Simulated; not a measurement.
Base system: MnCl$_{2}$ (space group R-3m, No. 166; a = 3.6694 Å, c = 17.4326 Å (hexagonal axes); ferromagnetic; layered, stacked along the Cartesian z axis).

Computed with r2SCAN+rVV10 (PAW, no SOC).

Each order is relaxed in cell and atoms; arrows give the starting signs on the magnetic atoms.

One change was made to it. Results:

| quantity | base | after |
|---|---|---|
| shortest interatomic distance | 2.532 Å | 2.333 Å |
| band gap | 2.72 eV | zero |

### Question
Which of these changes matches the shifts?
A) non-magnetic
B) ↑↓ start, q = (0, 0, 1/2), 6 atoms
C) ↑↓ start, q = (0, 1/2, 1/2), 6 atoms

### Answer
A, non-magnetic. For comparison, the band gap in the other runs: ↑↓ start, q = (0, 1/2, 1/2), 6 atoms gives 3.05 eV; ↑↓ start, q = (0, 0, 1/2), 6 atoms gives 3.01 eV.

The magnetic state is the one reached from the starting moments; the real material's order can differ, and small cells can't hold many antiferromagnetic ones. Whether these cells are dynamically stable was not tested. No Hubbard U is applied, and correlation can decide whether such a compound is a metal. A gap here joins edges of opposite spin (a spin-flip gap). Spin-polarised in the final run: base, ↑↓ start, q = (0, 1/2, 1/2), 6 atoms and ↑↓ start, q = (0, 0, 1/2), 6 atoms; the other runs are not.
